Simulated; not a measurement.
Given:

End structure of the (10-11) surface of hexagonal (lonsdaleite) Si in its 1x1 cell, outermost plane spacing 0.61 Å in the ideal cut:

```yaml
crystal:
  lattice:
    - [3.85150, 0.00000, 0.00000]
    - [-1.92575, 7.18589, 0.00000]
    - [0.00000, 0.00000, 28.50000]
  atoms:
    - { symbol: Si, position: [0.47817, 0.95926, 0.30601] }
    - { symbol: Si, position: [0.88477, 0.77190, 0.30092] }
    - { symbol: Si, position: [0.64236, 0.28243, 0.31845] }
    - { symbol: Si, position: [0.15148, 0.30021, 0.36675] }
    - { symbol: Si, position: [0.88200, 0.76349, 0.38475] }
    - { symbol: Si, position: [0.29562, 0.59027, 0.40742] }
    - { symbol: Si, position: [0.02885, 0.05722, 0.42352] }
    - { symbol: Si, position: [0.54153, 0.08256, 0.47175] }
    - { symbol: Si, position: [0.27380, 0.54772, 0.48929] }
    - { symbol: Si, position: [0.68756, 0.37499, 0.51071] }
    - { symbol: Si, position: [0.41983, 0.84016, 0.52825] }
    - { symbol: Si, position: [0.93250, 0.86549, 0.57648] }
    - { symbol: Si, position: [0.66574, 0.33244, 0.59258] }
    - { symbol: Si, position: [0.07935, 0.15923, 0.61525] }
    - { symbol: Si, position: [0.80988, 0.62251, 0.63325] }
    - { symbol: Si, position: [0.31900, 0.64029, 0.68155] }
    - { symbol: Si, position: [0.07659, 0.15081, 0.69908] }
    - { symbol: Si, position: [0.48319, 0.96346, 0.69399] }
```

Set-up: 18 atoms, 12.4 Å thick at the start; mesh 7x4x1; 0.025 eV smearing; dipole correction on; single point; on the structure that PBE left under its start's symmetry; no spin (no spin-polarised run to compare, though such a face may carry moments), no spin-orbit, no U. The slab shows no gap on its mesh.

**Question.** What work function of the top face does r2SCAN, at the PBE geometry give?

**Answer.** 5.02 eV

**Question.** Give the surface energy (mean of both faces) at the level r2SCAN, at the PBE geometry.

**Answer.** 1.71 J/m²
